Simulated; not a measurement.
How well does each level of theory give the band gap of cubic perovskite BaZrO3?

Reference value: 5.3 eV (measured, temperature not stated, no zero-point or thermal correction, first of three measured values (5.3, 4.86, 4.8), sources range from 4.8 to 5.3; as tabulated in Lindman et al. (2015), arXiv:1503.06612).

Problem. Which of these levels comes closest to the reference?
(A) PBE-D4
(B) LDA+SOC
(C) r²SCAN+SOC
(D) r²SCAN0

Solution. D, r²SCAN0

```json
[
 {"level (code)": "LDA+SOC", "value (eV)": "3.10 (indirect)", "cell (Å³/atom)": "14.72", "difference (eV)": "-2.20"},
 {"level (code)": "PBE-D4", "value (eV)": "3.21", "cell (Å³/atom)": "14.89", "difference (eV)": "-2.09"},
 {"level (code)": "r²SCAN+SOC", "value (eV)": "3.73 (indirect)", "cell (Å³/atom)": "14.72", "difference (eV)": "-1.57"},
 {"level (code)": "r²SCAN0", "value (eV)": "5.86 (indirect)", "cell (Å³/atom)": "14.72", "difference (eV)": "+0.56"}
]
```

Of these levels r²SCAN0 (+0.56 eV) comes nearest. Farthest off: LDA+SOC (-2.20 eV), PBE-D4 (-2.09 eV). Of these only r²SCAN0 lands within 1 eV.

Density-functional values are differences of (generalised) Kohn–Sham levels of a static lattice; semilocal ones lie below quasiparticle gaps as a rule. Measured values hold zero-point and thermal shifts unless a correction is named. Spin–orbit coupling is included only where a level's name says +SOC; with heavier elements it mostly lowers gaps and can invert bands.  PBE-D4: the gap is read on the k mesh or supercell of the run alone and can be too large. PBE-D4: the relaxation could not lower the start's symmetry, so the cell can be a saddle point above a distorted one. Values are at the measured cell; PBE-D4 at the level's own relaxed cell. Cutoffs and k meshes differ between the levels. The program's density-functional and Hartree–Fock values are scalar-relativistic unless marked +SOC, with PAW data made under PBE.

Differences are worked out from the printed values.
